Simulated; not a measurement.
Worked example: self-consistent single point of the (001) slab of ZrB2 (cut from a parent of space group no. 191; 6 atoms in the cell) in the unnamed code

Method of the run: PBE (plane waves, PAW; the unnamed code).

The input file:

Unnamed-code input:
```yaml
# ZrB2
crystal:
  lattice:
    - [3.170000, 0.000000, 0.000000]
    - [-1.585000, 2.745301, 0.000000]
    - [0.000000, 0.000000, 17.295000]
  atoms:
    - { symbol: Zr, position: [0.000000, 0.000000, 0.448974] }
    - { symbol: Zr, position: [0.000000, 0.000000, 0.653079] }
    - { symbol: B, position: [0.666667, 0.333333, 0.346921] }
    - { symbol: B, position: [0.333333, 0.666667, 0.346921] }
    - { symbol: B, position: [0.666667, 0.333333, 0.551026] }
    - { symbol: B, position: [0.333333, 0.666667, 0.551026] }
basis:
  ecutwfc: 30.9 Ry
kpoints:
  mp_grid:
    grid: [10, 10, 1]
hamiltonian:
  xc: pbe
  pseudopotentials:
    kind: paw
scf:
  occupations:
    method: fermi_dirac
    width: 0.0073 Ry
output:
  forces: true
  eigenvalues: true
  stress: true
```

The program printed (abridged):

```
WARN the atoms were moved onto the symmetric positions of the space group found under crystal.symmetry.tolerance 1.0e-5 (fractional …
WARN dft: RAYON_NUM_THREADS=1 ignored (pool sized by the plan → 1); use --threads N
Pseudopotentials: kind: paw
Pseudopotential: Zr, paw, valence charge 12
Pseudopotential: B, paw, valence charge 3
Crystal: 6 atoms, lattice volume = 150.512 Å³
Basis set: ecut = 420.4159175005146 eV, 2937 PW (Γ), exchange–correlation on 48×48×240 points (8 copies of the dense FFT grid, shifted against one another)
Bands: 24, of which v1, the nominal top of the filled ones, is band 18 counted from 1 (17 counted from 0)
Symmetry: 12 space group operations
Space group: P6mm (ITA 183), of the structure as read, at distance tolerance 5.3e-5 Å
k-points: 14 of 100
Initial density: superposition of atomic densities (neutral atoms: chi_scale 0, normalization atom), corrected by the library's trained network
Initial wavefunctions: pseudopotential atomic-orbital guess
Eigensolver: davidson
Functional: x = pbe(κ = 0.804, μ = 0.2195149727645171), c = pbe(β = 0.06672455060314922)
SCF iter   1: F=—  HF=-8993.447223 eV  |F-HF|=—  |Δ(HF+E_count)|=         —  Δρ=1.33e-2  dr2=8.71e0  ethr=1.77e-3  ⟨swp⟩=7.0  Hψ=1825  notcnv=0
all-band conjugate gradients solve this SCF's bands
preconditioner: auto → LDOS
SCF iter   2: F=—  HF=-8993.252489 eV  |F-HF|=—  |Δ(HF+E_count)|=   1.95e-1  Δρ=8.16e-3  dr2=2.68e0  ethr=1.77e-3  ⟨swp⟩=2.1  Hψ=522  notcnv=0
SCF iter   3: F=—  HF=-8993.208711 eV  |F-HF|=—  |Δ(HF+E_count)|=   4.38e-2  Δρ=1.32e-3  dr2=4.49e-2  ethr=1.77e-3  ⟨swp⟩=1.6  Hψ=352  notcnv=0
SCF iter   4: F=—  HF=-8993.208698 eV  |F-HF|=—  |Δ(HF+E_count)|=   1.30e-5  Δρ=7.68e-4  dr2=1.40e-2  ethr=1.25e-4  ⟨swp⟩=1.1  Hψ=429  notcnv=0
SCF iter   5: F=—  HF=-8993.208475 eV  |F-HF|=—  |Δ(HF+E_count)|=   2.23e-4  Δρ=3.27e-4  dr2=3.66e-3  ethr=3.88e-5  ⟨swp⟩=1.1  Hψ=338  notcnv=0
SCF iter   6: F=—  HF=-8993.208400 eV  |F-HF|=—  |Δ(HF+E_count)|=   7.50e-5  Δρ=6.62e-5  dr2=3.93e-5  ethr=1.02e-5  ⟨swp⟩=1.7  Hψ=371  notcnv=0
SCF iter   7: F=—  HF=-8993.208324 eV  |F-HF|=—  |Δ(HF+E_count)|=   7.51e-5  Δρ=2.61e-5  dr2=5.12e-6  ethr=1.09e-7  ⟨swp⟩=2.9  Hψ=531  notcnv=0
SCF iter   8: F=—  HF=-8993.208325 eV  |F-HF|=—  |Δ(HF+E_count)|=   5.75e-7  Δρ=1.17e-5  dr2=9.91e-7  ethr=1.42e-8  ⟨swp⟩=2.4  Hψ=518  notcnv=0
SCF iter   9: F=-8993.208325 eV  HF=-8993.208325 eV  |F-HF|=6.64e-8  |Δ(HF+E_count)|=   6.17e-8  Δρ=5.11e-6  dr2=8.05e-8  ethr=2.78e-10  ⟨swp⟩=6.1  Hψ=1886  notcnv=0
SCF 1 converged in 9 iterations: F = -8993.208325 eV  dr2 = 8.05e-8
SCF converged after 9 iterations
Free energy (F): -8993.208325 eV
Harris-Foulkes:  -8993.208325 eV  (|F-HF|=6.64e-8)
Internal energy: -8993.061252 eV  (E = F + TS)
E sigma→0 (E₀):  -8993.134789 eV
Entropy (-TS):   -0.147073 eV (-24.512 meV/atom)
Fermi energy:    3.325821 eV
--- Per-component energies (eV) ---
  E_band       = -474.929541
  E_kinetic    = 858.180235
  E_local      = -15086.444891  (includes V_loc(G=0)·N_el)
  E_nonlocal   = 203.603053
  E_hartree    = 7127.422482
  E_xc         = -451.803803
  E_vxc        = -534.461759  (∫ρ·V_xc dr)
  E_paw        = -6221.762241  (= ΣΔE_a)
  E_vpaw       = -170.665381  (= ΣTr[D̂ρ^β])
  E_aug_tail   = 0.000035  (compensation charges beyond the density's cutoff)
  E_ewald      = 4577.743879
  E_smearing   = -0.147073  (= −TS)
  E_closure    = -0.000000  (closes the sum)
  Σ components = -8993.208325   (vs F -8993.208325, Δ=0.00e0)
--- Forces (eV/Å), atoms counted from 1 ---
  atom   1  Zr     0.00000000     0.00000000    -0.97473313
  atom   2  Zr     0.00000000    -0.00000000    -0.61430556
  atom   3  B     -0.00000000     0.00000000     0.44629492
  atom   4  B     -0.00000000    -0.00000000     0.44629492
  atom   5  B      0.00000000     0.00000000     0.34815768
  atom   6  B     -0.00000000    -0.00000000     0.34815768
  max |Σ_I F_I| component: 1.33e-4 eV/Å
--- Stress (GPa, compression-positive) ---
       -2.598486      -0.000000       0.000000
       -0.000000      -2.598486       0.000000
        0.000000       0.000000      -2.695036
  P = ⅓ Tr σ = -2.6307 GPa (-26.307 kbar)
  The stress holds the Pulay correction. Without it, at fixed plane waves, as pw.x and ABINIT print it: P = -2.7056 GPa
--- Band table (eV; the first three rows and the last of 14) ---
  k-point 0: bands = ["-45.5204", "-44.8225", "-23.8056", "-23.1430", "-23.0847", "-23.0847", "-22.4567", "-22.4567", "-8.3408", "-6.4801", "-2.2409", "0.1326", "1.5223", "1.5223", "2.4591", "3.1493", "3.3204", "3.3204", "4.6150", "4.7407", [...]
  k-point 1: bands = ["-45.5102", "-44.8116", "-23.7905", "-23.1698", "-23.1241", "-23.1036", "-22.5500", "-22.4769", "-8.1787", "-6.3580", "-2.0022", "0.3242", "0.8345", "1.3340", "2.3013", "2.5756", "3.0137", "3.0996", "4.2822", "4.5917", [...]
  k-point 2: bands = ["-45.4832", "-44.7830", "-23.7509", "-23.3867", "-23.1526", "-23.0746", "-22.7875", "-22.5292", "-7.7259", "-6.0025", "-1.3949", "-0.6654", "0.7573", "0.7930", "1.1791", "2.2197", "2.5403", "2.8872", "3.4939", "4.6881", [...]
  k-point 13: bands = ["-45.4001", "-44.6946", "-23.7467", "-23.6233", "-23.5861", "-23.1728", "-22.9985", "-22.9200", "-5.1471", "-4.2252", "-3.4225", "-2.4549", "-2.2639", "-0.3267", "0.8540", "1.1958", "3.2804", "3.3552", "3.4748", "4.0421", [...]
```

The run converged in 9 iterations.

The starting cell has typed, rounded lattice constants, without a prior relaxation at this level. The slab is cut from that crystal, and its faces are unrelaxed. Spin polarisation is off, though cut faces can carry moments; the slab shows no gap. The two faces of this cut differ, and no dipole correction was used.
